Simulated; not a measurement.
A free linear chain of Hf atoms, stretched and compressed along its axis from its relaxed period of 5.226 Å, which holds two evenly spaced atoms, atoms relaxed at each length.

The numbers are results of PBE (plane waves to 420 eV, PAW), not measurements. Mesh 1×1×58. The state is non-magnetic; whether a magnetic one lies lower is not settled here. One-dimensional cell, images about 11 Å apart. A hypothetical model. It keeps the symmetry and period of its start, so it need not be a minimum against all distortions. Pairing along the axis, which can open a gap, is among the distortions not tried. Values not marked SOC lack spin–orbit coupling. Buckling under compression is shut out by symmetry and the short period. Energies are free energies at a Fermi–Dirac width of 0.02 eV, from the unstrained cell.

```tsv
strain (%)	energy (meV a period)	axial force (nN)
-3.0	+49	-1.04
-1.5	+12	-0.48
0.0	0	0.00
+1.5	+11	+0.43
+3.0	+42	+0.83
```

The slope of the force at zero strain is 30 nN.
